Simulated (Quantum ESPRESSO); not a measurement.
## What a tighter setting buys: vacuum between outermost atoms (Å), the (101) slab of FePt (cut from a parent of space group no. 123; 8 atoms in the cell)

Cell: a = 2.7927 Å, b = 4.7367 Å, c = 16.6103 Å, α = 90.00°, β = 90.00°, γ = 90.00°.

Computed with PBE, GBRV 1.5 ultrasoft (PBE) pseudopotentials (plane waves; Quantum ESPRESSO 7.5).

Base settings: ecutwfc = 50 Ry; ecutrho = 400 Ry; occupations = smearing; smearing = fd; degauss = 0.0073499 Ry; nspin = 2; mixing_mode = local-TF; potentials = {Fe: fe_pbe_v1.5.uspp.F.UPF, Pt: pt_pbe_v1.4.uspp.F.UPF}; K_POINTS = automatic 6 4 1 0 0 0; conv_thr = 1e-10 Ry.

Misses are taken against the tightest run, 22.0, which need not be fully converged itself. The energy is the free energy per atom.

The count of work is k-points × plane waves × bands × iterations; it is no time, and leaves out set-up, grids and terms that scale otherwise. Core times come from one kind of shared machine and are given to one figure; runs under 30 s give none.

The starting cell comes from a database of computed structures (which also holds hypothetical and non-ambient phases and stackings), without a prior relaxation at this level. The slab is cut from that crystal, and its faces are unrelaxed. Its lattice was rescaled in the plane by a random factor within 2.5 % of one. The magnetic order is the one reached from the typed start; others were not searched systematically. Without a gap this mesh is coarse (it stands for a supercell whose shortest in-plane vector is 17 Å).

```csv
vacuum between outermost atoms (Å),energy less reference (meV/atom),largest difference in the force on any atom (eV/Å),count of work / reference,core time / reference (rough)
3.0,-167.96,0.926,0.24,0.2
4.0,-43.43,0.355,0.26,0.2
5.0,-6.75,0.075,0.37,0.3
6.0,-1.36,0.022,0.34,0.3
8.0,-0.03,0.005,0.39,0.4
10.0,-0.01,0.004,0.46,0.5
12.0,-0.03,0.003,0.56,0.5
15.0,0.00,0.002,0.73,0.7
18.0,-0.01,0.001,0.83,0.9
22.0,0.00,0.000,1.0,1
```

Coarsest setting among those run that, with all tighter ones, holds the energy within 2 meV/atom of the reference: 6.0, off by 1.4 meV/atom; it needs 0.34 of the reference's count of work and about 0.3 of the reference's time.

Coarsest setting among those run that, with all tighter ones, holds the energy within 0.5 meV/atom of the reference: 8.0, off by 0.03 meV/atom; it needs 0.39 of the reference's count of work and about 0.4 of the reference's time.

Smallest miss in the energy for at most 0.3 times the reference's count of work: 4.0, with a miss of 43 meV/atom at a count of 0.26.

The step from 4.0 to 15.0: it takes the miss in the energy from 43 to 0.00 meV/atom, for 2.8 times the count of work and roughly 3 times the time.
